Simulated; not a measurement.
## Ga2S3, response to strain and stress

Start from Ga2S3 (space group P-3m1, No. 164).

```
CELL_PARAMETERS angstrom
      3.56784     0.00000     0.00000
     -1.78392     3.08984     0.00000
      0.00000     0.00000    10.06698
ATOMIC_POSITIONS crystal
  Ga 0.33333 0.66667 0.17022
  Ga 0.66667 0.33333 0.82978
  S  0.00000 0.00000 0.00000
  S  0.33333 0.66667 0.71577
  S  0.66667 0.33333 0.28423
```

Cartesian axes are those of the cell as printed.

Atoms relax in every strained cell; under biaxial strain the out-of-plane vector relaxes, under stress the whole cell.

All numbers come from PBE (PAW; 420 eV plane waves; spin-orbit coupling left out).

Only one of these changes the space group of the base. Which?
A) biaxial strain −4.75 %, plane normal [001]
B) biaxial strain +4.08 %, plane normal [001]
C) uniaxial strain ε_xx = −0.77 %

C, uniaxial strain ε_xx = −0.77 %. Computed: biaxial strain +4.08 %, plane normal [001]: P-3m1 (No. 164); biaxial strain −4.75 %, plane normal [001]: P-3m1 (No. 164); uniaxial strain ε_xx = −0.77 %: C2/m (No. 12)

Relaxations keep the symmetry of their start, so a distortion to a lower symmetry or another phase is not found. The cell may lie outside the range where this phase exists. Ga2S3 in this structure type is a model phase that may not exist.
